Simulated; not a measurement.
The parent structure is CdGeAs2 in the chalcopyrite structure (space group I-42d, No. 122; a = 5.9420 Å, c = 11.3119 Å). Axes: x, y, z lie along a, b, c of the conventional cell.

Calculations: DFT with PBEsol, PAW potentials and a 420 eV plane-wave cutoff, scalar-relativistic without spin-orbit coupling.

Modification: the cell is scaled by 1.0075 in all directions; the atoms relax in the strained cell.

Q: Predict the stress tensor and what it implies for the stiffness.

A: Stress of the strained cell less that of the base (GPa, compression positive):
```
  -1.31    0.00    0.00
   0.00   -1.31    0.00
   0.00    0.00   -1.26
```

Then B = −ΔP/(ΔV/V₀) with ΔV/V₀ = 0.0227 gives secant stiffness values (nonlinear terms included at this strain): B (at held cell shape, above the free-shape value) ≈ 57 GPa.

Whether these cells are dynamically stable was not tested.
